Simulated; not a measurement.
Functionals compared on the (111) surface of spinel ZnGa2O4 in its 1x1 cell (cut with top plane Zn, bottom plane Zn), relaxed from an ideal cut (the real face may reconstruct), outermost plane spacing 0.67 Å in the ideal cut (one of several cuts of this face), with 0.5 Zn, 2 O a cell over the bulk's ratio, in the program (plane waves, PAW). The structure was relaxed with PBE; the other rows are single points on it, each with its references at the same level. Cutoff 420 eV (500 eV for r2SCAN).

Slab: 41 atoms, Ga11O24Zn6, 13.4 Å thick at the start; k 5x5x1, smearing 0.025 eV, dipole-corrected; all atoms relaxed; held to the start's symmetry, so lower structures may exist; spin-polarised from one start with parallel moments (other orders not tried), ending with about 3.0 μB a cell, a value that depends on the mesh; orders that need a larger cell were not tried, no spin-orbit, no U. The slab shows no gap over 0.04 eV on its mesh. These notes are the PBE run's. r2SCAN: The program's check for a lower electronic state was not made.

```
functional  work function of the top face (eV)  ionisation potential (eV)  rough cost of the single point
----------  ----------------------------------  -------------------------  ------------------------------
PBE                                       6.84                       6.94                               –
LDA                                        [?]                        [?]    very roughly 18 core-minutes
PBEsol                                    6.93                       7.03         roughly 14 core-minutes
RPBE                                      6.67                       6.76    very roughly 21 core-minutes
r2SCAN                                    6.95                       7.05    very roughly 18 core-minutes
```

Q: What belongs in the gaps?

A: 
- LDA, work function of the top face (eV): 7.28
- LDA, ionisation potential (eV): 7.38

The program is a code for electronic structure.
